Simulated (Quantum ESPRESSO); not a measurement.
# Worked example: self-consistent single point of Ba₂MgH₆ (P-3m1, 9 atoms in the cell) in Quantum ESPRESSO

Method: LDA (PZ), GBRV 1.5 ultrasoft (LDA) pseudopotentials (plane waves; Quantum ESPRESSO).

This input was run:

```fortran
&control
   calculation = 'scf'
   prefix = 'pwscf'
   outdir = './work'
   pseudo_dir = './'
   tprnfor = .true.
   tstress = .true.
/
&system
   ibrav = 0
   nat = 9
   ntyp = 3
   ecutwfc = 40
   ecutrho = 200
   occupations = 'fixed'
   nbnd = 24
/
&electrons
   conv_thr = 1e-8
/
ATOMIC_SPECIES
Ba   137.3270  ba_lda_v1.uspp.F.UPF
Mg    24.3050  mg_lda_v1.4.uspp.F.UPF
H      1.0080  h_lda_v1.4.uspp.F.UPF
CELL_PARAMETERS angstrom
   5.71781978     0.00000000     0.00000000
  -2.85890989     4.95177719     0.00000000
   0.00000000     0.00000000     4.53831000
ATOMIC_POSITIONS bohr
Ba    5.40255671    3.11916757    2.29017856
Ba    0.00000000    6.23833514    6.28598441
Mg    0.00000000    0.00000000    0.00000000
H     5.40255671    6.16912081    6.64935643
H     0.00000000    3.18838190    1.92680653
H     2.76121972    1.59419095    6.64935643
H     2.64133699    7.76331176    1.92680653
H     8.04389370    1.59419095    6.64935643
H    -2.64133699    7.76331176    1.92680653
K_POINTS automatic
5 5 5  0 0 0
```

Log, with long lists cut:

```
     Message from routine setup:
     using ibrav=0 with symmetry is DISCOURAGED, use correct ibrav instead
     G-vector sticks info
     --------------------
     sticks:   dense  smooth     PW     G-vecs:    dense   smooth      PW
     Sum        1615    1285    367                41361    29627    4573

     bravais-lattice index     =            0
     lattice parameter (alat)  =      10.8051  a.u.
     unit-cell volume          =     867.1262 (a.u.)^3
     number of atoms/cell      =            9
     number of atomic types    =            3
     number of electrons       =        36.00
     number of Kohn-Sham states=           24
     kinetic-energy cutoff     =      40.0000  Ry
     charge density cutoff     =     200.0000  Ry
     scf convergence threshold =      1.0E-08
     mixing beta               =       0.7000
     number of iterations used =            8  plain     mixing
     Exchange-correlation=  SLA  PZ   NOGX NOGC
                           (   1   1   0   0   0   0   0)

     crystal axes: (cart. coord. in units of alat)
               a(1) = (   1.000000   0.000000   0.000000 )
               a(2) = (  -0.500000   0.866025   0.000000 )
               a(3) = (   0.000000   0.000000   0.793713 )

     reciprocal axes: (cart. coord. in units 2 pi/alat)
               b(1) = (  1.000000  0.577350 -0.000000 )
               b(2) = (  0.000000  1.154701  0.000000 )
               b(3) = (  0.000000 -0.000000  1.259901 )

     ./ba_lda_v1.uspp.F.UPF
     Pseudo is Ultrasoft + core correction, Zval = 10.0
     Using radial grid of  907 points,  7 beta functions with:
     Q(r) pseudized with  6 coefficients,  rinner =    1.700   1.700   1.700
                                                       1.700   1.700   1.700
                                                       1.700

     ./mg_lda_v1.4.uspp.F.UPF
     Pseudo is Ultrasoft, Zval = 10.0
     Using radial grid of  821 points,  7 beta functions with:
     Q(r) pseudized with  8 coefficients,  rinner =    1.200   1.200   1.200
                                                       1.200   1.200

     ./h_lda_v1.4.uspp.F.UPF
     Pseudo is Ultrasoft, Zval =  1.0
     Using radial grid of  615 points,  2 beta functions with:
     Q(r) pseudized with  8 coefficients,  rinner =    0.700

     atomic species   valence    mass     pseudopotential
     Ba               10.00   137.32700     Ba( 1.00)
     Mg               10.00    24.30500     Mg( 1.00)
     H                 1.00     1.00800     H ( 1.00)

     12 Sym. Ops., with inversion, found

   Cartesian axes

     site n.     atom                  positions (alat units)
         1        Ba     tau(   1) = (   0.5000000   0.2886751   0.2119532  )
         2        Ba     tau(   2) = (   0.0000000   0.5773503   0.5817602  )
         3        Mg     tau(   3) = (   0.0000000   0.0000000   0.0000000  )
         4        H      tau(   4) = (   0.5000000   0.5709446   0.6153898  )
         5        H      tau(   5) = (   0.0000000   0.2950808   0.1783236  )
         6        H      tau(   6) = (   0.2555475   0.1475404   0.6153898  )
         7        H      tau(   7) = (   0.2444525   0.7184850   0.1783236  )
         8        H      tau(   8) = (   0.7444525   0.1475404   0.6153898  )
         9        H      tau(   9) = (  -0.2444525   0.7184850   0.1783236  )

     number of k points=    19
                       cart. coord. in units 2pi/alat
        k(    1) = (   0.0000000   0.0000000   0.0000000), wk =   0.0160000
        k(    2) = (   0.0000000   0.0000000   0.2519801), wk =   0.0320000
        k(    3) = (   0.0000000   0.0000000   0.5039603), wk =   0.0320000
   [... 16 lines left out ...]

     Dense  grid:    41361 G-vectors     FFT dimensions: (  50,  50,  40)

     Smooth grid:    29627 G-vectors     FFT dimensions: (  45,  45,  36)

     Initial potential from superposition of free atoms

     starting charge      35.6743, renormalised to      36.0000

     negative rho (up, down):  1.980E-01 0.000E+00

     Self-consistent Calculation

     iteration #  1     ecut=    40.00 Ry     beta= 0.70
     Davidson diagonalization with overlap
     ethr =  1.00E-02,  avg # of iterations =  3.6

     negative rho (up, down):  1.858E-01 0.000E+00

     total energy              =    -272.89401541 Ry
     estimated scf accuracy    <       0.44390966 Ry

     iteration #  2     ecut=    40.00 Ry     beta= 0.70
     Davidson diagonalization with overlap
     ethr =  1.23E-03,  avg # of iterations =  2.2

     negative rho (up, down):  1.834E-01 0.000E+00

     total energy              =    -272.98174691 Ry
     estimated scf accuracy    <       0.01250851 Ry

     iteration #  3     ecut=    40.00 Ry     beta= 0.70
     Davidson diagonalization with overlap
     ethr =  3.47E-05,  avg # of iterations =  6.0

     negative rho (up, down):  1.817E-01 0.000E+00

     total energy              =    -272.98427410 Ry
     estimated scf accuracy    <       0.00049692 Ry

   [... 2 blocks of this kind left out ...]

     iteration #  6     ecut=    40.00 Ry     beta= 0.70
     Davidson diagonalization with overlap
     ethr =  8.96E-09,  avg # of iterations =  2.1

     negative rho (up, down):  1.808E-01 0.000E+00

     total energy              =    -272.98437218 Ry
     estimated scf accuracy    <       0.00000004 Ry

     iteration #  7     ecut=    40.00 Ry     beta= 0.70
     Davidson diagonalization with overlap
     ethr =  1.11E-10,  avg # of iterations =  3.9

     negative rho (up, down):  1.808E-01 0.000E+00

     End of self-consistent calculation

          k = 0.0000 0.0000 0.0000 (  3665 PWs)   bands (ev):

   -67.9335 -35.3794 -35.3719 -35.3719 -21.2695 -21.1012  -6.7058  -6.7058
    -6.4929  -6.1885  -6.1885  -6.0107   0.1104   2.9368   3.1001   3.1001
     5.1375   5.1375   7.8388   9.0042   9.0042  10.4858  10.4858  10.5172

          k = 0.0000 0.0000 0.2520 (  3689 PWs)   bands (ev):

   -67.9335 -35.3795 -35.3719 -35.3719 -21.2499 -21.1118  -6.6461  -6.6461
    -6.5651  -6.2192  -6.2192  -6.1900   0.5021   3.0303   3.0582   3.0582
     4.6249   4.6249   8.3905   9.2331   9.2807   9.2807  11.2485  11.2486

   [... 17 blocks of this kind left out ...]

     highest occupied, lowest unoccupied level (ev):     5.2375    7.8388

!    total energy              =    -272.98437219 Ry
     estimated scf accuracy    <          5.4E-09 Ry

     The total energy is the sum of the following terms:
     one-electron contribution =    -123.60013495 Ry
     hartree contribution      =      68.79588136 Ry
     xc contribution           =     -76.01850983 Ry
     ewald contribution        =    -142.16160877 Ry

     convergence has been achieved in   7 iterations

     negative rho (up, down):  1.808E-01 0.000E+00

     Forces acting on atoms (cartesian axes, Ry/au):

     atom    1 type  1   force =     0.00000000    0.00000000   -0.00304316
     atom    2 type  1   force =     0.00000000   -0.00000000    0.00304316
     atom    3 type  2   force =     0.00000000    0.00000000    0.00000000
     atom    4 type  3   force =     0.00000000   -0.00367360   -0.00059310
     atom    5 type  3   force =     0.00000000    0.00367360    0.00059310
     atom    6 type  3   force =     0.00318143    0.00183680   -0.00059310
     atom    7 type  3   force =    -0.00318143   -0.00183680    0.00059310
     atom    8 type  3   force =    -0.00318143    0.00183680   -0.00059310
     atom    9 type  3   force =     0.00318143   -0.00183680    0.00059310

     Total force =     0.010080     Total SCF correction =     0.000041

     negative rho (up, down):  1.808E-01 0.000E+00
          total   stress  (Ry/bohr**3)                   (kbar)     P=      -32.26
  -0.00022292   0.00000000   0.00000000          -32.79        0.00        0.00
   0.00000000  -0.00022292   0.00000000            0.00      -32.79        0.00
   0.00000000  -0.00000000  -0.00021214            0.00       -0.00      -31.21

   JOB DONE.
```

The run converged in 7 iterations.

The starting cell comes from a database of computed structures (which also holds hypothetical and non-ambient phases and stackings), without a prior relaxation at this level. With a pressure of about -3 GPa the cell is away from its equilibrium volume at this level.

Cost on one core of a shared machine: roughly 30 s.
